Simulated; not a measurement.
Structures of equal composition on the (111)A surface of zinc-blende GaSb (Ga plane on top): 2x2 Mg adatom at H3; 2x2 Mg adatom at T4. The slabs share one bottom face, and each structure is named by its start. These are constructed structures in small cells; real faces may alloy, dewet or reconstruct in larger ones, and not all known structures of the face are among them. Slabs of about 15 Å with all that they carry, Fermi-Dirac smearing of 0.025 eV. Bottom of the slabs: H caps. Relaxed from the named starts with such symmetry as they have, on meshes of like density; energies extrapolated to zero smearing; no spin-orbit coupling, no U. Spin-polarised runs, if any, are marked in brackets, and their order is one that fits the cell; the others ran without spin.

Host crystal: zinc-blende GaSb, a metal or without a clear band gap (PBE, scalar-relativistic without spin-orbit coupling).

The numbers are results of PBE (plane waves to 420 eV, PAW), not measurements.

Task: Order them by energy per 1x1 cell (lowest first) at the level PBE.

Result: 2x2 Mg adatom at H3 (0.000 eV [spin start, no net moment], no gap over 0.04 eV on the mesh), 2x2 Mg adatom at T4 (0.024 eV (3 Ga–Mg bonds formed) [spin start, no net moment], no gap over 0.04 eV on the mesh)
